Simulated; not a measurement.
The reference is CdS in the wurtzite structure (space group P6_3mc, No. 186; a = 4.0741 Å, c = 6.6367 Å). Axes: x lies along a and z along c of the hexagonal cell.

Level of theory: LDA, PAW, cutoff 420 eV, no spin-orbit coupling.

For the base:

* **Band gap**: 1.03 eV
* **Electron mass**: 0.11 mₑ along c, 0.11 mₑ across (at Γ)

It is then changed as follows: biaxial strain −0.60 %, plane normal [001], relaxed out of plane (Cartesian); in-plane vectors clamped, the third vector and the atoms free.

Task: Predict the new band gap.

Result: The band gap falls by 0.01 eV (1.03 eV → 1.02 eV).

Task: What happens to the electron mass?

Result: The electron mass hardly changes: 0.11 mₑ out of plane, 0.12 mₑ in plane (at Γ), where the step in the last digit is mostly rounding (base: 0.11 mₑ along c, 0.11 mₑ across (at Γ)).

Effective masses come from finite differences of ±0.01 Å⁻¹. Whether these cells are dynamically stable was not tested.
